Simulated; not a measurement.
What Se vacancy, symmetric start does to ZnSe

The parent structure is an 8-atom supercell of ZnSe in the zinc blende structure (space group F-43m, No. 216; a = 5.666 Å) at its relaxed geometry.

The change: one Se atom is removed, atoms relaxed at fixed cell.

The values are results of r2SCAN, no SOC, earlier PAW set, not measurements. Settings: 4×4×4 k-points, 0.01 eV Fermi–Dirac smearing.

```csv
quantity,base,changed,shift
pressure,0.0 GPa,-4.0 GPa,-4.0 GPa
largest displacement of a host atom from its site in the perfect cell,–,0.12 Å,–
mean distance from the defect site to its nearest host atoms,245 pm,234 pm,-11.7 pm
```

Final structure:

```
Zn4Se3
1.0
   -5.66608     0.00000     0.00000
    0.00000     0.00000     5.66608
    0.00000     5.66608     0.00000
Se Zn
3 4
Direct
  0.75000   0.75000   0.25000
  0.75000   0.25000   0.75000
  0.25000   0.25000   0.25000
  0.01193   0.98807   0.98807
  0.48807   0.98807   0.51193
  0.48807   0.51193   0.98807
  0.01193   0.51193   0.51193
```

In so small a cell the defect repeats every few ångströms: this is an ordered compound, not a dilute defect. The defect started on the symmetric site and kept its symmetry, so it may sit on a saddle. The starting moments on the Zn atoms died away completely. The defect cell is spin-polarised and ends with 0.0 μB.
